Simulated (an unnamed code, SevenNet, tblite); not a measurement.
## Rutile ZnF2, c axis length

Reference value: 3.134 Å (measured, room temperature, not corrected to a static lattice; as tabulated in Kurzydłowski et al. (2020), arXiv:1912.01850).

| level (code) | value (Å) |
|---|---|
| GFN1-xTB (tblite) | 3.123 |
| SevenNet-0 | 3.187 |
| LDA (unnamed code) | (withheld) |
| PBE (unnamed code) | (withheld) |
| rVV10 (unnamed code) | 3.187 |
| r²SCAN (unnamed code) | 3.127 |
| HSE06 (unnamed code) | 3.142 |

Q: Fill in the missing entries.

A: 
- LDA (unnamed code), value (Å): 3.088
- PBE (unnamed code), value (Å): 3.174

Differences against the reference: GFN1-xTB -0.35 %, SevenNet-0 +1.69 %, LDA -1.47 %, PBE +1.28 %, rVV10 +1.69 %, r²SCAN -0.22 %, HSE06 +0.26 %.

The reference is not for a static lattice or low temperature, so close values are not ranked against it.

The reference isn't brought to a static lattice, while the calculations are for one, so the differences are not the levels' errors alone.  GFN1-xTB: the method was fitted mainly to molecules. GFN1-xTB: the run uses a supercell at the zone centre in place of a k mesh. Cutoffs and k meshes differ between the levels. The unnamed code's density-functional and Hartree–Fock values are scalar-relativistic unless marked +SOC, with PAW data made under PBE.

Machine-learned potentials (SevenNet-0) are trained on DFT data: a solid inside that data is no test of them.

Differences are worked out from the printed values.
